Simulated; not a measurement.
## Lu, response to strain

Consider Lu in the hcp (Mg type) structure (space group P6_3/mmc, No. 194; a = 3.4432 Å, c = 5.3669 Å; relaxed with 0.1 eV smearing). Axes: x lies along a and z along c of the hexagonal cell.

Strains are applied to the cell and any free atomic positions relax.

Level of theory: PBEsol/PAW, spin-orbit coupling left out.

Notes on the quantities. pressure: mean of the normal stresses, compression positive; energy relative to the base: free energy F.

| variant | pressure | volume per atom | energy relative to the base |
|---|---|---|---|
| base | 0.0 GPa | 27.55 Å³ | 0 meV/atom |
| uniaxial strain ε_zz = −2.50 % | 1.3 GPa | 26.86 Å³ | +5.6 meV/atom |
| uniaxial strain ε_zz = −2.00 % | 1.0 GPa | 27.00 Å³ | +3.6 meV/atom |
| uniaxial strain ε_zz = −1.50 % | 0.8 GPa | 27.14 Å³ | +2.0 meV/atom |
| uniaxial strain ε_zz = −1.00 % | 0.5 GPa | 27.28 Å³ | +0.9 meV/atom |
| uniaxial strain ε_zz = −0.50 % | 0.2 GPa | 27.41 Å³ | +0.2 meV/atom |
| uniaxial strain ε_zz = +0.50 % | -0.2 GPa | 27.69 Å³ | +0.2 meV/atom |
| uniaxial strain ε_zz = +1.00 % | -0.5 GPa | 27.83 Å³ | +0.8 meV/atom |
| uniaxial strain ε_zz = +2.00 % | -0.9 GPa | 28.10 Å³ | +3.3 meV/atom |
| uniaxial strain ε_zz = +2.50 % | -1.1 GPa | 28.24 Å³ | +5.0 meV/atom |

No phonon test of stability was made.
